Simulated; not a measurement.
We consider cubic perovskite KMgF3, described by HSE06 (plane waves, PAW).

Input:

Input:
```yaml
crystal:
  lattice:
    - [4.0054466823, 0.0, 0.0]
    - [0.0, 4.0054466823, 0.0]
    - [0.0, 0.0, 4.0054466823]
  atoms:
    - { symbol: K, position: [0.0, 0.0, 0.0] }
    - { symbol: Mg, position: [0.5, 0.5, 0.5] }
    - { symbol: F, position: [0.5, 0.0, 0.5] }
    - { symbol: F, position: [0.0, 0.5, 0.5] }
    - { symbol: F, position: [0.5, 0.5, 0.0] }
basis:
  ecutwfc: 460
  ecutrho_ratio: 4
  xc_grid: 2
kpoints:
  mp_grid: { grid: [6, 6, 6] }
hamiltonian:
  xc: hse06
  dispersion: none
  pseudopotentials: { kind: paw }
scf:
  occupations: { method: fermi_dirac, width: 0.01 }
  convergence: { dr2_threshold: 0.0000000005 }
output:
  forces: true
  stress: true
  eigenvalues: true
```

Output (set-up and result lines):

```
WARN output.stress: scf.exx.energy_threshold = 1e-6 eV is looser than the 5e-8 eV advised for a stress under a hybrid functional (1e-8 eV for each atom of the …
Crystal: 5 atoms, lattice volume = 64.262 Å³
Basis set: ecut = 460 eV, 1419 PW (Γ), exchange–correlation on 60×60×60 points (8 copies of the dense FFT grid, shifted against one another)
Bands: 25, of which v1, the nominal top of the filled ones, is band 20 counted from 1 (19 counted from 0)
Symmetry: 48 space group operations
Space group: Pm-3m (ITA 221), of the structure as read, at distance tolerance 4.0e-5 Å
k-points: 20 of 216
SCF iter   1: F=—  HF=-5894.730531 eV  |F-HF|=—  |Δ(HF+E_count)|=         —  Δρ=9.82e-4  dr2=1.73e-4
SCF iter   2: F=-5894.730893 eV  HF=-5894.730798 eV  |F-HF|=9.47e-5  |Δ(HF+E_count)|=   2.67e-4  Δρ=4.83e-4  dr2=2.22e-5
Crystal: 5 atoms, lattice volume = 64.262 Å³
Initial density: handed on by an earlier stage of this run
  ...
Crystal: 5 atoms, lattice volume = 64.262 Å³
SCF iter   5: F=—  HF=-5895.566463 eV  |F-HF|=—  |Δ(HF+E_count)|=   6.03e-9  Δρ=3.23e-6  dr2=3.89e-9
SCF iter   6: F=-5895.566463 eV  HF=-5895.566463 eV  |F-HF|=1.56e-10  |Δ(HF+E_count)|=   1.30e-9  Δρ=6.70e-7  dr2=1.72e-10
SCF 3 converged in 6 iterations: F = -5895.566463 eV  dr2 = 1.72e-10
Free energy (F): -5895.566463 eV
Internal energy: -5895.566463 eV  (E = F + TS)
E sigma→0 (E₀):  -5895.566463 eV
Fermi energy:    5.745532 eV
--- Forces (eV/Å), atoms counted from 1 ---
  atom   1  K     -0.00000000    -0.00000000    -0.00000000
  atom   2  Mg     0.00000000    -0.00000000    -0.00000000
  atom   3  F      0.00000000    -0.00000000    -0.00000000
  atom   4  F      0.00000000    -0.00000000    -0.00000000
  atom   5  F     -0.00000000     0.00000000     0.00000000
--- Stress (GPa, compression-positive) ---
       -0.001218      -0.000000       0.000000
       -0.000000      -0.001218       0.000000
        0.000000       0.000000      -0.001218
  P = ⅓ Tr σ = -0.0012 GPa (-0.012 kbar)
```

The PAW data were made under PBE.

Note: this is a single-point run at a fixed cubic cell. The forces vanish by symmetry, so they do not test whether the cell is stable against distortion.

The program is an electronic-structure code.
